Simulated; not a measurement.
Pair distribution function (Ga-N) of GaN (zinc blende; a metastable form), cell Ga32N32, begun in the crystal structure, held near 10 GPa [in the run: it stayed crystalline; mean temperature 323 K (target 300 K); density 6.20 g/cm³, volume -3 % from the start crystal's; Γ point only, which a denser mesh shifts by 0.2 GPa in pressure and 0.01 eV/Å in forces], from MD at 323 K. The numbers are results of PBE (plane waves, PAW), not measurements. Volume per atom 11.21 Å³, mean pressure 10.1 GPa.

| r (Å) | g(r) |
|---|---|
| 1.18 | 0.00 |
| 1.22 | 0.00 |
| 1.26 | 0.00 |
| 1.30 | 0.00 |
| 1.34 | 0.00 |
| 1.38 | 0.00 |
| 1.42 | 0.00 |
| 1.46 | 0.00 |
| 1.50 | 0.00 |
| 1.54 | 0.00 |
| 1.58 | 0.00 |
| 1.62 | 0.00 |
| 1.66 | 0.00 |
| 1.70 | 0.00 |
| 1.74 | 0.00 |
| 1.78 | 0.02 |
| 1.82 | 0.51 |
| 1.86 | 3.99 |
| 1.90 | 12.4 |
| 1.94 | 15.9 |
| 1.98 | 10.3 |
| 2.02 | 3.49 |
| 2.06 | 0.71 |
| 2.10 | 0.10 |
| 2.14 | 0.01 |
| 2.18 | 0.00 |
| 2.22 | 0.00 |
| 2.26 | 0.00 |
| 2.30 | 0.00 |
| 2.34 | 0.00 |
| 2.38 | 0.00 |
| 2.42 | 0.00 |
| 2.46 | 0.00 |
| 2.50 | 0.00 |
| 2.54 | 0.00 |
| 2.58 | 0.00 |
| 2.62 | 0.00 |
| 2.66 | 0.00 |
| 2.70 | 0.00 |
| 2.74 | 0.00 |
| 2.78 | 0.00 |
| 2.82 | 0.00 |
| 2.86 | 0.00 |
| 2.90 | 0.00 |
| 2.94 | 0.00 |
| 2.98 | 0.00 |
| 3.02 | 0.00 |
| 3.06 | 0.00 |
| 3.10 | 0.00 |
| 3.14 | 0.00 |
| 3.18 | 0.00 |
| 3.22 | 0.00 |
| 3.26 | 0.00 |
| 3.30 | 0.00 |
| 3.34 | 0.00 |
| 3.38 | 0.00 |
| 3.42 | 0.01 |
| 3.46 | 0.03 |
| 3.50 | 0.18 |
| 3.54 | 0.68 |
| 3.58 | 1.94 |
| 3.62 | 4.11 |
| 3.66 | 6.54 |
| 3.70 | 8.03 |
| 3.74 | 7.54 |
| 3.78 | 5.44 |
| 3.82 | 2.85 |
| 3.86 | 1.11 |
| 3.90 | 0.34 |
| 3.94 | 0.07 |
| 3.98 | 0.01 |
| 4.02 | 0.00 |
| 4.06 | 0.00 |
| 4.10 | 0.00 |
| 4.14 | 0.00 |
| 4.18 | 0.00 |
| 4.22 | 0.00 |
| 4.26 | 0.00 |
| 4.30 | 0.00 |
| 4.34 | 0.00 |
| 4.38 | 0.00 |
| 4.42 | 0.00 |

Read off where the first shell ends and the number of neighbours in it.

g is nil from 2.2 to 3.4 Å, so any cut there serves; 4.0 N round each Ga and 4.0 Ga round each N in the shell, from n = 4πρ∫r²g(r)dr.
